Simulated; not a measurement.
**A computed series for Cu3SbS4: response to strain**

Base system: Cu$_{3}$SbS$_{4}$ (space group I-42m, No. 121).

```
Cu3SbS4
1.0
   -2.66991     2.66991     5.31753
    2.66991    -2.66991     5.31753
    2.66991     2.66991    -5.31753
S Sb Cu
4 1 3
Direct
  0.59913   0.59913   0.46589
  0.40087   0.86676   0.00000
  0.13324   0.13324   0.53411
  0.86676   0.40087   0.00000
  0.00000   0.00000   0.00000
  0.25000   0.75000   0.50000
  0.75000   0.25000   0.50000
  0.50000   0.50000   0.00000
```

Strains are applied to the cell and any free atomic positions relax.

The values are results of PBEsol (PAW; 420 eV plane waves; without spin-orbit coupling), not measurements.

Notes on the quantities. energy relative to the base: free energy F; pressure: mean of the normal stresses, compression positive.

```csv
case,energy relative to the base,pressure,shortest interatomic distance
base,0 meV/atom,0.0 GPa,2.260 Å
isotropic strain +0.75 %,+2.4 meV/atom,-1.7 GPa,2.277 Å
isotropic strain +1.50 %,+9.2 meV/atom,-3.3 GPa,2.295 Å
isotropic strain +2.25 %,+20 meV/atom,-4.6 GPa,2.312 Å
isotropic strain +3.00 %,…,…,2.330 Å
```

### Question
Fill in the withheld entries from the trend.

### Answer

- isotropic strain +3.00 %, energy relative to the base: +35 meV/atom
- isotropic strain +3.00 %, pressure: -5.9 GPa

Stability against distortions was not tested. The final runs are not spin-polarised.
